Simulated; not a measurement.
A calculation on Ni3Sn4 (C2/m, No. 12, 7 atoms in the cell; start mp-20174) returned equilibrium volume per atom 18.36 Å³/atom, formation enthalpy -0.241 eV/atom.

Question: Which level of theory produced these numbers?
(A) PBEsol
(B) r²SCAN
(C) LDA
(D) PBE

Answer: D, PBE

The others give: PBEsol 17.48 Å³/atom, -0.274 eV/atom; LDA 16.97 Å³/atom, -0.285 eV/atom; r²SCAN 17.75 Å³/atom, -0.245 eV/atom.

Unless a cell is named, each level is at its own relaxed cell (LDA 16.97, PBE 18.36, PBEsol 17.48, r²SCAN 17.75 Å³/atom).

The crystal itself was run without spin with PBEsol, LDA, r²SCAN, PBE; a magnetic state was not tried in these runs.

Caveats: the relaxation could not lower the start's symmetry, so the cell can be a saddle point above a distorted one (PBEsol, LDA, r²SCAN, PBE). The program's density-functional and Hartree–Fock values are scalar-relativistic unless marked +SOC, with PAW data made under PBE.

A start named mp-… is a Materials Project structure, which need not be a measured phase.
